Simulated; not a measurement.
# Li2O2 (P6₃/mmc, No. 194): properties by level of theory

| level (code) | lattice constant a (Å) | c axis length (Å) | formation enthalpy (eV/atom) |
|---|---|---|---|
| LDA | 3.060 | 7.412 | -1.685 |
| PBE-D3(BJ) | ___ | 7.535 | ___ |
| r²SCAN | 3.112 | 7.594 | -1.528 |
| r²SCAN-D4 | ___ | ___ | -1.561 |

Q: Complete the blanks.

A: 
- PBE-D3(BJ), lattice constant a (Å): 3.107
- PBE-D3(BJ), formation enthalpy (eV/atom): -1.521
- r²SCAN-D4, lattice constant a (Å): 3.102
- r²SCAN-D4, c axis length (Å): 7.570

Caveats: the relaxation could not lower the start's symmetry, so the cell can be a saddle point above a distorted one (LDA, PBE-D3(BJ), r²SCAN, r²SCAN-D4). The program's density-functional and Hartree–Fock values are scalar-relativistic unless marked +SOC, with PAW data made under PBE.

The computed numbers hold no vibrational or temperature effects.
